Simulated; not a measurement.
**Amorphous Ge$_{20}$S$_{40}$N$_{3}$**

The cell was made by melting and quenching with the CHGNet potential and then relaxed with DFT. N atoms were pushed apart under 1.9 Å during the dynamics, to hinder bonds among them. The hot cell started wider than the set density and was brought back towards it in steps. It is the lowest in DFT energy of 3 quenches. It is a model cell: composition and starting density were chosen by hand, and all elements were melted together. The geometry includes D3(BJ) dispersion.

Methods: PBE-D3(BJ), scalar-relativistic without spin-orbit coupling; r2SCAN, scalar-relativistic without spin-orbit coupling; HSE06-D3(BJ), scalar-relativistic without spin-orbit coupling. Geometry, pressure, stress and energy are those of the PBE run. Its sampling: a 2×2×2 Γ-centred mesh; Fermi-Dirac width 0.05 eV; collinear spin, started from a total moment of 1 μB (at the end a net moment of 0.9 μB). Other functionals are single points at the zone centre (r2SCAN at 500 eV; exact exchange cut at the cell's faces), free to take moments where seeds were set. In the spin-polarised cell the level spacing at the Fermi energy can part levels of unlike spin. At PBE the levels at both edges of the gap are localised (band-tail or defect states), and the nearest spread-out levels lie 1.1 eV apart at the zone centre. So small a spacing is near the smearing width and the bands' dispersion over the mesh, so it is a value of this cell and mesh.

* **Number of atoms in the cell**: 63
* **Density (volume relaxed, with D3(BJ))**: 2.95 g/cm³
* **Volume per atom**: 24.81 Å³
* **Pressure on a 2×2×2 Γ-centred mesh**: 0.6 kbar
* **Largest force and stress component on that mesh (the relaxation ran on one k-point at (1/4, 1/4, 1/4))**: 0.05 eV/Å and 0.1 GPa
* **Energy relative to GeS2 (I-42d) + N2 gas (lowest mix at this level among the phases computed, not always the ambient ones)**: 241 meV/atom
* **Level spacing at the Fermi energy on a 2×2×2 Γ-centred mesh (PBE)**: 0.21 eV
* **Level spacing at the Fermi energy at the zone centre (PBE)**: 0.30 eV
* **Level spacing at the Fermi energy at the zone centre (r2SCAN)**: 0.56 eV
* **Level spacing at the Fermi energy at the zone centre (HSE06)**: 1.06 eV
* **Net moment**: 0.89 μB

Bonds are counted up to Ge-Ge 2.81 Å, Ge-S 2.63 Å, Ge-N 2.29 Å, S-S 2.46 Å, S-N 2.11 Å, N-N 1.70 Å. Two cations that share two anions don't count as bonded, nor two that share one unless they lie closer than Ge-Ge 2.57 Å, Ge-S 2.41 Å, S-S 2.25 Å.

| Quantity | Result |
|---|---|
| Mean coordination of Ge by anions | 0.40 (14 with 0, 4 with 1, 2 with 2); 59 close contacts or bonds to cations besides |
| Mean coordination of S by anions | 0.03 (39 with 0, 1 with 1); 81 close contacts or bonds to cations besides |
| Mean coordination of N | 3.00 (3 with 3) |
| Mean Ge-S bond | 2.312 Å (spread 0.096 Å, 59 counted) |
| Mean S-S bond | 2.068 Å (spread 0.017 Å, 11 counted) |

Its density started from a set value of 2.75 g/cm³. Cooling (nominally 190 K/ps over its main leg) ran many orders faster than in experiment, which tends to leave more defects and strain. Values belong to this one cell and scatter from quench to quench. Volume and shape were free in the relaxation.
